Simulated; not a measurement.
A geometry from early in the relaxation of the (111)B surface of zinc-blende AlAs, As-terminated, CH3 on every top atom (bottom of the slab: 3 H on 4 bottom sites).

```yaml
crystal:
  lattice:
    - [8.10148, 0.00000, 0.00000]
    - [-4.05074, 7.01609, 0.00000]
    - [0.00000, 0.00000, 31.00000]
  atoms:
    - { symbol: Al, position: [0.33177, 0.16823, 0.31370] }
    - { symbol: Al, position: [0.83646, 0.16823, 0.31370] }
    - { symbol: Al, position: [0.33177, 0.66354, 0.31370] }
    - { symbol: Al, position: [0.83333, 0.66667, 0.32102] }
    - { symbol: As, position: [0.16667, 0.33333, 0.34276] }
    - { symbol: As, position: [0.66393, 0.32786, 0.34190] }
    - { symbol: As, position: [0.17214, 0.83607, 0.34190] }
    - { symbol: As, position: [0.66393, 0.83607, 0.34190] }
    - { symbol: Al, position: [0.16667, 0.33333, 0.42138] }
    - { symbol: Al, position: [0.66667, 0.33333, 0.42138] }
    - { symbol: Al, position: [0.16667, 0.83333, 0.42138] }
    - { symbol: Al, position: [0.66667, 0.83333, 0.42138] }
    - { symbol: As, position: [0.00000, 0.00000, 0.44806] }
    - { symbol: As, position: [0.50000, 0.00000, 0.44806] }
    - { symbol: As, position: [0.00000, 0.50000, 0.44806] }
    - { symbol: As, position: [0.50000, 0.50000, 0.44806] }
    - { symbol: Al, position: [0.99985, 0.99969, 0.52748] }
    - { symbol: Al, position: [0.50000, 0.00000, 0.52768] }
    - { symbol: Al, position: [0.99985, 0.50015, 0.52748] }
    - { symbol: Al, position: [0.50031, 0.50015, 0.52748] }
    - { symbol: As, position: [0.33328, 0.16672, 0.55511] }
    - { symbol: As, position: [0.83344, 0.16672, 0.55511] }
    - { symbol: As, position: [0.33328, 0.66656, 0.55511] }
    - { symbol: As, position: [0.83333, 0.66667, 0.55519] }
    - { symbol: Al, position: [0.33321, 0.16678, 0.63408] }
    - { symbol: Al, position: [0.83357, 0.16679, 0.63408] }
    - { symbol: Al, position: [0.33322, 0.66643, 0.63408] }
    - { symbol: Al, position: [0.83333, 0.66667, 0.63407] }
    - { symbol: As, position: [0.16667, 0.33333, 0.66057] }
    - { symbol: As, position: [0.66663, 0.33328, 0.66048] }
    - { symbol: As, position: [0.16672, 0.83336, 0.66048] }
    - { symbol: As, position: [0.66664, 0.83337, 0.66048] }
    - { symbol: H, position: [0.33332, 0.16668, 0.26252] }
    - { symbol: H, position: [0.83336, 0.16668, 0.26252] }
    - { symbol: H, position: [0.33332, 0.66664, 0.26252] }
    - { symbol: C, position: [0.16667, 0.33333, 0.72448] }
    - { symbol: H, position: [0.29460, 0.33507, 0.73653] }
    - { symbol: H, position: [0.16493, 0.45953, 0.73653] }
    - { symbol: H, position: [0.04047, 0.20540, 0.73653] }
    - { symbol: C, position: [0.66665, 0.33330, 0.72438] }
    - { symbol: H, position: [0.79458, 0.33504, 0.73644] }
    - { symbol: H, position: [0.66491, 0.45948, 0.73644] }
    - { symbol: H, position: [0.54047, 0.20540, 0.73645] }
    - { symbol: C, position: [0.16670, 0.83335, 0.72438] }
    - { symbol: H, position: [0.29460, 0.83507, 0.73645] }
    - { symbol: H, position: [0.16496, 0.95953, 0.73644] }
    - { symbol: H, position: [0.04052, 0.70543, 0.73644] }
    - { symbol: C, position: [0.66665, 0.83335, 0.72438] }
    - { symbol: H, position: [0.79457, 0.83509, 0.73644] }
    - { symbol: H, position: [0.66493, 0.95953, 0.73645] }
    - { symbol: H, position: [0.54047, 0.70542, 0.73644] }
```

Model: 51-atom slab, 14.6 Å thick at the start with caps and adatoms, 3x3x1 mesh, Fermi-Dirac 0.025 eV, dipole correction, one frame; symmetry of the start imposed; spin-polarised, no spin-orbit, no U.

Q: Which of the free atoms feel forces over three tenths of the largest in PBE, and what are they? Held atoms (counted from 1): 9, 10, 11, 12, 13, 14, 15, 16.

A: 

| atom | Fx (eV/Å) | Fy | Fz |
|---|---|---|---|
| Al4 | 0.00 | 0.00 | 0.59 |
| C36 | 0.00 | 0.00 | 0.36 |
| As30 | 0.00 | 0.01 | -0.35 |
| As31 | -0.01 | -0.01 | -0.35 |
| As32 | 0.01 | 0.00 | -0.35 |
| As29 | 0.00 | 0.00 | -0.34 |
| C40 | 0.00 | 0.00 | 0.34 |
| C44 | 0.00 | 0.00 | 0.34 |
| C48 | 0.00 | 0.00 | 0.34 |
